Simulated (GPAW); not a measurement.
A self-consistent single point of LiBeSb (P6_3mc, 6 atoms in the cell) with GPAW.

Level of theory: PBEsol, GPAW PAW datasets PBEsol (made by gpaw-setup) (plane waves; GPAW 25.7.0).

```xyz
6
Lattice="4.1724 0.0000 0.0000 -2.0862 3.6134 0.0000 0.0000 0.0000 6.7808" Properties=species:S:1:pos:R:3 pbc="T T T"
Li     0.0000     0.0000     4.4251
Li     0.0000     0.0000     1.0347
Be     2.0862     1.2045     3.4394
Be     0.0000     2.4090     0.0490
Sb     2.0862     1.2045     6.0361
Sb     0.0000     2.4090     2.6457
```

Reference input (self-consistent single point, DFT LDA (Perdew-Wang 92), plane waves, GPAW PAW datasets LDA (gpaw-data 1.0.1)): mode = pw; ecut = 850 eV; xc = LDA; kpts = 9 9 5; mesh shift (steps) = 0 0 0; occupations.name = fermi-dirac; occupations.width = 0.05 eV; nbands = -8; convergence.density = 1e-05 e/electron; convergence.energy = 1e-05 eV/electron; convergence.bands = -6; symmetry.symmorphic = false. This run's input differs from it in these lines:

```diff
@@ -17,3 +17,3 @@
 calc = GPAW(mode={'name': 'pw', 'ecut': 850},
-            xc='LDA',
+            xc='PBEsol',
             kpts=(9, 9, 5),
```

Its files differ too (potentials: GPAW PAW datasets PBEsol (made by gpaw-setup)).

The program printed (abridged):

```
     iter     time        total  log10-change:
                         energy   eigst   dens
iter:   1 --:--:--   -23.308008   +0.82
iter:   2 --:--:--   -23.364306   +0.01  -1.33
iter:   3 --:--:--   -23.198812   -0.93  -1.36
iter:   4 --:--:--   -23.205595   -1.66  -1.68
iter:   5 --:--:--   -23.198279   -2.35  -1.83
iter:   6 --:--:--   -23.198804   -3.00  -2.54
iter:   7 --:--:--   -23.199071   -3.73  -2.50
iter:   8 --:--:--   -23.197907   -4.04  -2.41
iter:   9 --:--:--   -23.197920   -5.13  -3.38
iter:  10 --:--:--   -23.197938c  -5.80  -3.39
iter:  11 --:--:--   -23.197936c  -5.63  -3.25
iter:  12 --:--:--   -23.197936c  -6.71  -3.96
iter:  13 --:--:--   -23.197936c  -7.33  -4.10
iter:  14 --:--:--   -23.197934c  -7.41c -4.09
iter:  15 --:--:--   -23.197934c  -7.70c -4.14
iter:  16 --:--:--   -23.197934c  -7.76c -4.25
iter:  17 --:--:--   -23.197934c  -8.58c -4.47
iter:  18 --:--:--   -23.197934c  -8.86c -4.52
iter:  19 --:--:--   -23.197934c  -9.26c -4.56
iter:  20 --:--:--   -23.197933c  -8.01c -4.62
iter:  21 --:--:--   -23.197933c  -9.18c -5.49c
Converged after 21 iterations.

Dipole moment: (-0.000000, 0.000000, 4.927159) |e|*Ang

Energy contributions relative to reference atoms: (reference = -353602.691743)

Kinetic:         +6.058983
Potential:       -4.251383
External:        +0.000000
XC:             -25.382605
Entropy (-ST):   -0.000002
Local:           +0.377073
SIC:             +0.000000
--------------------------
Free energy:    -23.197935
Extrapolated:   -23.197933

Showing only first 2 kpts
 Kpt  Band  Eigenvalues  Occupancy
  0    16      5.73300    1.99990
  0    17      5.81830    1.99945
  0    18      7.12800    0.00000
  0    19      7.12801    0.00000

  1    16      5.56094    2.00000
  1    17      5.56097    2.00000
  1    18      7.26000    0.00000
  1    19      7.26002    0.00000

Fermi level: 6.22790

Gap: 0.907 eV
Transition (v -> c):
   [... lines left out ...]
Direct gap: 1.310 eV
   [... lines left out ...]
  0 Li   -0.00000   -0.00000    0.02096
  1 Li    0.00000    0.00000    0.02096
  2 Be   -0.00000   -0.00000   -0.02633
  3 Be   -0.00000    0.00000   -0.02633
  4 Sb    0.00000    0.00000    0.00543
  5 Sb    0.00000    0.00000    0.00543

Stress tensor:
     0.011818     0.000000     0.000000
     0.000000     0.011818    -0.000000
     0.000000    -0.000000     0.012598
Stress (GPa, Voigt): [ 1.8935  1.8935  2.0185 -0.      0.      0.    ]
```

The run converged in 21 iterations. GPAW prints stress with tension positive. Against the reference run the pressure goes from -3.52 to -1.94 GPa, the largest force goes from 0.012 to 0.026 eV/Å and the gap on the mesh goes from 0.983 to 0.907 eV.

The starting cell comes from a database of computed structures (which also holds hypothetical and non-ambient phases and stackings), without a prior relaxation at this level. Spin-orbit coupling is off.

Cost on one core of a shared machine: roughly 80 s.
